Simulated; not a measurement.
Consider NbN in the rock salt structure (space group Fm-3m, No. 225; a = 4.4220 Å; relaxed with 0.1 eV smearing). Axes: x, y, z lie along the cube axes.

Computed with plane-wave PAW DFT at the PBE level (unnamed code 420 eV), spin-orbit coupling left out, earlier PAW set.

A first run, uniaxial strain ε_yy = −1.57 %, gives secant values C11 ≈ 710 GPa and C12 ≈ 140 GPa from its stress. A second run applies uniaxial stress, 2 GPa compression along z.

Question: What does linear elasticity predict for Young's modulus in the second run, and what does the run give?

Answer: Linear elasticity: (C11 − C12)(C11 + 2 C12)/(C11 + C12) = 660 GPa. The run gives 610 GPa; any difference comes from nonlinear terms at these strains and numerical noise.

Beyond what the load breaks, stability against distortions was not tested. All final runs are without spin polarisation.
